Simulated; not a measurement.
Band offset of AlP/GaAs (001) on AlP by the potential line-up, from a (001) superlattice of 6 double layers of AlP and 6 of GaAs (both in the zinc blende type), in-plane lattice that of AlP; the first cation plane of GaAs is replaced by that of AlP, so both interfaces are alike; the cell holds Al7P6As6Ga5. Offsets are the edge of GaAs less that of AlP.

Levels used, each named beside its values: PBE (plane waves to 420 eV, PAW); HSE06 (plane waves to 420 eV, PAW). Geometries and values that name no level are of the first. No spin–orbit coupling; PBE gaps are too small against experiment. Its k-point mesh 8×8×1, Fermi–Dirac width 0.01 eV. HSE06 ran on meshes of its own (5×5×4); its edges and gaps are taken over the mesh and over extra points off it, mostly where PBE has its edges.

```json
[
 {"quantity (eV)": "valence edge over the bulk's mean potential (HSE06)", "AlP": "2.187", "GaAs": "1.718"},
 {"quantity (eV)": "conduction edge over the same (HSE06)", "AlP": "4.504", "GaAs": "2.941"}
]
```

In the superlattice the mean electrostatic potential energy in GaAs lies +1.615 eV against that in AlP (PBE).

Problem. Work out the offsets.

Solution. Valence: 1.718 − (2.187) + (+1.615) = +1.146 eV. Conduction: 2.941 − (4.504) + (+1.615) = +0.052 eV.
